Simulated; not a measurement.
```xyz
20
Lattice="0.0082 0.0000 6.9545 7.1145 0.0000 0.0083 0.0000 9.9386 0.0000" Properties=species:S:1:pos:R:3 pbc="T T T"
Ba     0.4005     2.4846     0.0949
Ba     6.7446     7.4539     6.8830
Sr     3.0990     7.4539     3.5990
Ba     3.9211     2.4846     3.3940
Hf     0.0045    -0.0099     3.4686
Hf     3.5694    -0.0199    -0.0016
Hf     3.5694     4.9892    -0.0016
Hf     0.0045     4.9792     3.4686
S      7.0451     2.4846     3.9661
S      0.1322     7.4539     3.0165
S      3.5961     7.4539     0.6070
S      3.5715     2.4846     6.5185
S      1.5149     9.5838     5.4867
S      5.6435     0.3320     1.4421
S      2.0625     0.3487     2.0147
S      5.0021     9.4943     4.8826
S      5.0021     5.4135     4.8826
S      2.0625     4.6206     2.0147
S      5.6435     4.6373     1.4421
S      1.5149     5.3241     5.4867
```

Levels used, each named beside its values: PBE (plane waves to 420 eV, PAW); PBE with spin-orbit coupling (plane waves to 420 eV, PAW); HSE06 (plane waves to 420 eV, PAW). Geometries and values that name no level are of the first. Values not marked SOC have no spin–orbit coupling; PBE gaps are too small against experiment. Its k-point mesh 3×3×2, Fermi–Dirac width 0.01 eV. HSE06 ran on meshes of its own (2×2×2); its edges and gaps are taken over the mesh and over extra points off it, mostly where PBE has its edges.

Problem. Give the composition and order of this alloy cell, and its volume, bond lengths and gap.

Solution. A 20-atom cell of (Ba,Sr)HfS3 started in the GdFeO3-type perovskite structure, site fractions Ba 0.750, Sr 0.250, short-range order -0.33 in the first shell of the mixed sites (0 is random, a negative value favours unlike neighbours), space group Pm at the end.
The volume per atom is 24.59 Å³, the Ba–S bonds is 3.340 Å on average, from 3.128 to 3.891 (27) and the Ba–Hf bonds comes out as 4.321 Å on average, from 4.014 to 4.674 (24). The Hf–S bonds is 2.545 Å on average, from 2.519 to 2.578 (24). The S–Sr bonds is 3.191 Å on average, from 3.023 to 3.408 (8). The check of the structure type comes out as not passed: over a tenth of the atoms count other neighbours than the ideal type within 1.2 times their shortest bond (scaled by covalent radii), so no mixing enthalpy is given and the PBE gap over the mesh and listed points off it is 1.35 eV. The HSE06 gap (2×2×2 mesh) is 2.18 eV and the PBE+SOC gap over the mesh and listed points off it is 1.26 eV.
